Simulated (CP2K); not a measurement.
CP2K run on CsGeBr3 (P1, 5 atoms in the cell): self-consistent single point.

Computed with PBEsol, GPW, DZVP-MOLOPT-SR-GTH basis, GTH-PBE potentials (GTH_POTENTIALS) in CP2K.

```xyz
5
Lattice="5.5333 0.0000 0.0000 0.0000 5.5333 0.0000 0.0000 0.0000 5.5333" Properties=species:S:1:pos:R:3 pbc="T T T"
Cs     0.0098     0.0185    -0.0063
Ge     2.7875     2.6565     2.8268
Br     2.8389     2.8855    -0.0114
Br     0.0249     2.8237     2.7222
Br     2.6389    -0.0843     2.7686
```

Reference input (self-consistent single point, DFT PBEsol, GPW, DZVP-MOLOPT-SR-GTH basis, GTH-PBE potentials (GTH_POTENTIALS)): CUTOFF = 500 Ry; REL_CUTOFF = 50 Ry; SMEAR/METHOD = FERMI_DIRAC; ELECTRONIC_TEMPERATURE = 116.05 K; KPOINTS/SCHEME = MONKHORST-PACK 3 3 3; XC_FUNCTIONAL = PBE:PBESOL; Cs/BASIS_SET = DZVP-MOLOPT-SR-GTH; Cs/POTENTIAL = GTH-PBE-q9; Ge/BASIS_SET = DZVP-MOLOPT-SR-GTH; Ge/POTENTIAL = GTH-PBE-q4; Br/BASIS_SET = DZVP-MOLOPT-SR-GTH; Br/POTENTIAL = GTH-PBE-q7. This run's input differs from it in these lines:

```diff
@@ -40,3 +40,3 @@
     &KPOINTS
-      SCHEME MONKHORST-PACK 3 3 3
+      SCHEME MONKHORST-PACK 5 5 5
     &END KPOINTS
```

Log, with long lists cut:

```
 SCF WAVEFUNCTION OPTIMIZATION

  Step     Update method      Time    Convergence         Total energy    Change
     1 NoMix/Diag. 0.30E+00      -     0.73994051       -64.4147630650 -6.44E+01
     2 Broy./Diag. 0.30E+00      -     0.03882750       -64.0640388311  3.51E-01
     3 Broy./Diag. 0.30E+00      -     0.10182043       -64.2908618311 -2.27E-01
     4 Broy./Diag. 0.30E+00      -     0.01643040       -64.4733701069 -1.83E-01
     5 Broy./Diag. 0.30E+00      -     0.00785459       -64.3427915155  1.31E-01
     6 Broy./Diag. 0.30E+00      -     0.00492917       -64.3502874668 -7.50E-03
   [... 6 lines left out ...]
    13 Broy./Diag. 0.30E+00      -     0.00000418       -64.3546036633 -2.38E-05
    14 Broy./Diag. 0.30E+00      -     0.00000158       -64.3546264337 -2.28E-05
    15 Broy./Diag. 0.30E+00      -     0.00000112       -64.3546185440  7.89E-06
    16 Broy./Diag. 0.30E+00      -     0.00000063       -64.3546130747  5.47E-06
  *** SCF run converged in    16 steps ***

  Overlap energy of the core charge distribution:               0.00000000004650
  Self energy of the core charge distribution:               -133.60845174830942
  Core Hamiltonian energy:                                     28.57453234215994
  Hartree energy:                                              52.69157543043661
  Exchange-correlation energy:                                -12.01226909906254
  Electronic entropic energy:                                  -0.00000000000000
  Fermi energy:                                                 0.10619678930294

  Total energy:                                               -64.35461307472892
  Total energy (extrapolated to T->0):                        -64.35461307472892

                     Mulliken Population Analysis

   [... lines left out ...]

 STRESS| Analytical stress tensor [bar]
 STRESS|                        x                   y                   z
 STRESS|      x       -7.11813481337E+02   3.91219373068E+02  -4.50423311198E+01
 STRESS|      y        3.91219373068E+02  -8.47486109389E+02  -8.76766845577E+02
 STRESS|      z       -4.50423311198E+01  -8.76766845577E+02  -5.72872801065E+02
 STRESS| 1/3 Trace                                            -7.10724130597E+02
```

The run converged in 16 iterations. Against the reference run the free energy goes up by 30.7 meV/atom, the pressure goes from -0.42 to -0.07 GPa, the largest force goes from 0.303 to 0.262 eV/Å and the gap on the mesh goes from 3.250 to 1.857 eV. Neither mesh contains the zone corner R, where cubic perovskites of this kind have their band edges, so both gaps are too large for this level of theory; the denser mesh only comes closer to R.

The starting cell comes from a database of computed structures (which also holds hypothetical and non-ambient phases and stackings), without a prior relaxation at this level. Its atoms were displaced at random from the sites of space group no. 221. Values carry the incompleteness of an atom-centred basis. The potentials were made for another functional than the one used.
